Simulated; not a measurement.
Start of a relaxation of rock-salt CaO (0 0 1) on zinc-blende InSb (0 0 1) (film strained to the substrate, faces as cut), prepared with a machine-learned potential:

```xyz
32
Lattice="4.6934 0.0000 0.0162 0.0000 4.6934 -0.0150 -2.2471 -2.0473 29.1212" Properties=species:S:1:pos:R:3 pbc="T T T"
In     0.0191    -0.0148     6.2712
In     2.5920     2.0148     2.9322
In     1.2658    -0.0486    12.3319
In     2.2330     2.3328     9.6352
Sb     0.2534     2.3309     4.6933
Sb     3.2560    -0.3307     1.4712
Sb    -0.1380     2.2969    11.4720
Sb     2.3730    -0.0208     7.9772
Ca     1.1645    -0.0525    17.9967
Ca    -1.1836     2.2934    17.9711
Ca    -1.1679    -0.0642    15.4980
Ca     1.1730     2.2837    15.4992
Ca     1.1494    -0.0337    22.9578
Ca    -1.1965     2.3131    22.9429
Ca    -1.1937    -0.0412    20.4646
Ca     1.1520     2.3057    20.4594
Ca     1.1276    -0.0267    27.9587
Ca    -1.2251     2.3214    27.9551
Ca    -1.1985    -0.0305    25.4543
Ca     1.1474     2.3159    25.3981
O     -1.1807    -0.0536    17.9505
O      1.1645     2.2936    17.9556
O      1.1778    -0.0635    15.5597
O     -1.1723     2.2829    15.5961
O     -1.1955    -0.0343    22.8840
O      1.1503     2.3125    22.8880
O      1.1530    -0.0414    20.4365
O     -1.1939     2.3051    20.4281
O     -1.2242    -0.0245    27.7846
O      1.1300     2.3213    27.7381
O      1.1473    -0.0307    25.3800
O     -1.1980     2.3161    25.3676
```

These are PBE (plane waves to 420 eV, PAW) values and carry that method's errors. No spin–orbit coupling; the runs are not spin-polarised. Its k-point mesh 5×5×1, Fermi–Dirac width 0.05 eV.

Held fixed: cell quantities a, b, gamma; free forces relaxed under 0.04 eV/Å.

Q: What does it relax into, and how much energy is released?

A: The energy falls by 0.722 eV, and the end has space group P1.

```xyz
32
Lattice="4.6933 0.0000 0.0424 -0.0002 4.6934 0.0132 -2.0811 -1.8758 28.0438" Properties=species:S:1:pos:R:3 pbc="T T T"
In     0.0406     0.0639     6.1972
In     2.1864     1.5463     2.7657
In     1.6187     0.1358    12.0649
In     2.1543     2.5040     9.5690
Sb    -0.0287     2.4580     4.3969
Sb     3.7448    -0.7931     1.9424
Sb    -0.1891     2.4772    11.3671
Sb     2.3639     0.1582     7.8667
Ca     1.3247     0.1128    17.2104
Ca    -1.0273     2.4603    17.1732
Ca    -0.9897     0.1214    14.6917
Ca     1.3351     2.4687    14.7278
Ca     1.2768     0.0968    22.1222
Ca    -1.0706     2.4430    22.1032
Ca    -1.0470     0.1045    19.6360
Ca     1.2983     2.4518    19.6641
Ca     1.2338     0.0816    27.0373
Ca    -1.1116     2.4222    27.0388
Ca    -1.0914     0.0864    24.5610
Ca     1.2545     2.4359    24.5809
O     -1.0209     0.1136    17.1172
O      1.3187     2.4603    17.1481
O      1.3538     0.1216    14.5628
O     -1.0177     2.4677    14.8598
O     -1.0695     0.0961    22.0469
O      1.2764     2.4440    22.0844
O      1.3004     0.1051    19.5989
O     -1.0485     2.4514    19.6281
O     -1.1102     0.0740    26.9033
O      1.2273     2.4364    26.9635
O      1.2554     0.0902    24.5494
O     -1.0930     2.4330    24.5391
```
